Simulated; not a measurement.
Surface energy of the (30-31) surface of hcp Os in its 1x1 cell, outermost plane spacing 0.39 Å in the ideal cut, worked from total energies, which count from the potentials' own zero.

Calculation: PBE (plane waves to 420 eV, PAW).

Slab: 28 atoms, 10.6 Å thick at the start; k 14x3x1, smearing 0.1 eV, dipole-corrected; all atoms relaxed; held to the part of the start's symmetry that mesh and held atoms allow; no spin, no spin-orbit, no U.

```tsv
quantity	value
slab, Os28	-318751.1505 eV
bulk cell, Os2, on the slab's in-plane mesh	-22769.0926 eV
area of one face	36.510 Å²
```

Q: What surface energy follows, as the mean over the slab's two faces?

A: the slab holds N = 14 bulk cells, so E(slab) − N·E(bulk) = 16.146 eV. Divided by 2A = 73.02 Å² this is 221.1 meV/Å², and with 1 eV/Å² = 16.02 J/m², γ = 3.54 J/m².
